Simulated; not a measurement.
Formation energy of TiCo (CsCl type, Pm-3m) from the elements: levels of theory

Subject: the formation energy of TiCo (CsCl type, Pm-3m) from the elements. Reaction: Ti (hcp) + Co (hcp) → TiCo (CsCl type). Negative: the products are lower in energy. The value is per atom of the solid.

TiCo (CsCl type, Pm-3m), 2 atoms in the cell; spin state with PBE: net moment 0.8 μB a cell. Conventional cell: a = 2.9845 Å, b = 2.9845 Å, c = 2.9845 Å, α = 90.00°, β = 90.00°, γ = 90.00°.

Co (hcp, P6₃/mmc), 2 atoms in the cell; spin state with PBE: parallel moments, net moment 3.2 μB a cell.

The program with PAW potentials; structures come from PBE relaxations, nuclei static, no net charge. The program runs with its default PAW set. Other levels take these structures, unless marked own geometry. The lattices are those relaxed with PBE, so at other levels the solids can be strained, which adds to the spread. A dispersion term (D3(BJ), or D4 for r2SCAN) was computed beside these levels and is taken off wherever the name lacks it. Spin states are those reached from the starting moments, not proven ground states. Where moments are parallel, another order may lie lower. The state moves with the level: TiCo (CsCl type) has a net moment of 0.1 μB with LDA and 0.8 μB with PBE. The state moves with the level: Co (hcp) has a net moment of 3.5 μB with r2SCAN+D4 and 3.2 μB with PBE. The state moves with the level: Co (hcp) has a net moment of 3.5 μB with r2SCAN (own geometry) and 3.2 μB with PBE.

| Method | value (eV/atom) |
|---|---|
| PBE | -0.40 |
| PBE+D3(BJ) | -0.43 |
| LDA | -0.44 |
| PBEsol | -0.41 |
| RPBE | … |
| r2SCAN+D4 | -0.43 |
| r2SCAN (own geometry) | -0.43 |

Question: Complete the blanks.

Answer: 
- RPBE, value (eV/atom): -0.39

The levels span 0.05 eV/atom, from LDA (-0.44) to RPBE (-0.39).

Rough cost of one single point on Ti (hcp), against PBEsol's on the same shared machine and with each level's own mesh and cutoff: r2SCAN within a factor of 2.
